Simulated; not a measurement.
Start from SrO in the rock salt structure (space group Fm-3m, No. 225).

```
SrO
1.0
    0.00000     2.59750     2.59750
    2.59750     0.00000     2.59750
    2.59750     2.59750     0.00000
O Sr
1 1
Direct
  0.00000   0.00000   0.00000
  0.50000   0.50000   0.50000
```

Cartesian axes are those of the cell as printed.

Level of theory: PBE/PAW, no spin-orbit coupling.

Before the change:

```
Quantity                            Result
---------------------  -------------------
Valence-band top at Γ  0.00, 0.00, 0.00 eV
Band gap                           3.33 eV
```

Perturbation: a free-standing slab of 5 layers (10 atoms, 2 a layer) is cut normal to the z axis, with 15 Å of vacuum and the in-plane cell held at bulk.

What happens to the valence-band top at Γ?

The valence-band top at Γ (three highest levels, from the VBM) changes from 0.00, 0.00, 0.00 eV to 0.00, 0.00, -0.01 eV.

What does the calculation give for the band gap after the change?

The band gap decreases by 0.86 eV (3.33 eV → 2.47 eV).

Stability against distortions was not tested.
